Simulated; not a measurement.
Data:

```
CELL_PARAMETERS angstrom
      5.88357     0.00000     0.00000
      0.00000     5.88357     0.00000
      2.94178    -2.94178     6.19895
ATOMIC_POSITIONS crystal
  Ag 0.25000 0.25000 0.50000
  Ag 0.00000 0.00000 0.00000
  In 0.75000 0.75000 0.50000
  In 0.50000 0.50000 0.00000
  Se 0.37274 0.62500 0.75000
  Se 0.87726 0.12500 0.75000
  Se 0.12500 0.37274 0.25000
  Se 0.62500 0.87726 0.25000
```

No spin polarisation.

All numbers come from plane-wave PAW DFT at the PBEsol level (unnamed code 420 eV), spin-orbit coupling left out. k-mesh 8×8×8 (Γ-centred); smearing 0.05 eV (Fermi–Dirac).

Q: Predict the pressure and space group.

A: 
- Pressure (mean of the normal stresses, compression positive) = 0.9 GPa
- Space group = I-42d (No. 122)

A case with no gap was solved on a k-mesh chosen for an insulator, which is coarse for it. The cells carry an imposed strain or load. Whether these cells are dynamically stable was not tested. All final runs are without spin polarisation. The cell was made from InAgSe$_{2}$ in the chalcopyrite structure (space group I-42d, No. 122) by this change: biaxial strain −2.92 %, plane normal [001], relaxed out of plane.
